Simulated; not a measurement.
Base system: MoGe2 (space group I4/mmm, No. 139; a = 3.337 Å, c = 8.289 Å; a cell from a computed database, its experimental status unchecked).

(Cell as relaxed with PBE.)

Levels (PAW, earlier PAW set): PBE (420 eV, no SOC); r2SCAN (500 eV, scalar-relativistic without spin-orbit coupling).

Each level relaxes its own structure.

```tsv
base	PBE	r2SCAN
volume per atom	15.38 Å³	15.04 Å³
lattice parameter a	3.337 Å	3.319 Å
band gap	zero	zero
```

One thing is altered: a hydrostatic pressure of 9 GPa.

```
quantity              PBE    r2SCAN
---------------  --------  --------
volume per atom  14.63 Å³  14.36 Å³
c/a ratio           2.485     2.471
```

PBE's volume per atom lies 0.27 Å³ above r2SCAN's (1.9 %); PBE's c/a ratio lies 0.0132 above r2SCAN's. Neither level is exact; r2SCAN is the comparison here, not a measurement.

Load acts through the strain it causes; cell and atoms are relaxed under it. Stability against distortions was not tested. No other phases were tried under pressure. All final runs are without spin polarisation.
